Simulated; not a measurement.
## Band offsets of SrHfO3 against BaTiO3

Offsets in eV, SrHfO3 less BaTiO3, by the potential line-up in superlattices of n layers of BaTiO3 and m of SrHfO3; unequal periods and cells without a usable line-up are left out; lattices are PBE's; HSE06 edges stand on the PBE line-up; where a layer carries a field, the mean of both interfaces. Materials are held in the type named, stable or not. Perovskites are untilted by symmetry; layers strained to another material's in-plane lattice are tetragonal. Left-cation: both interfaces are BaO planes; plain: one is BaO, the other SrO.

Methods: PBE (plane waves to 420 eV, PAW); HSE06 (plane waves to 420 eV, PAW). Geometries and values that name no level are of the first. Spin–orbit coupling is left out; the runs are not spin-polarised; PBE gaps are too small against experiment. HSE06 ran on meshes of its own (5×5×5); its edges and gaps are taken over the mesh and over extra points off it, mostly where PBE has its edges.

| type and plane | in-plane lattice | n/m | interfaces | ΔEv PBE | ΔEc PBE | ΔEv HSE06 | ΔEc HSE06 |
|---|---|---|---|---|---|---|---|
| (1) cubic perovskite (001) | BaTiO3 | 4/4 | left-cation | -0.06 | – | -0.11 | +2.01 |
| (2) cubic perovskite (001) | KTaO3 | 4/4 | left-cation | -0.07 | – | -0.11 | +2.01 |
| (3) cubic perovskite (001) | KTaO3 | 4/4 | plain | +0.03 | – | -0.01 | +2.12 |

 
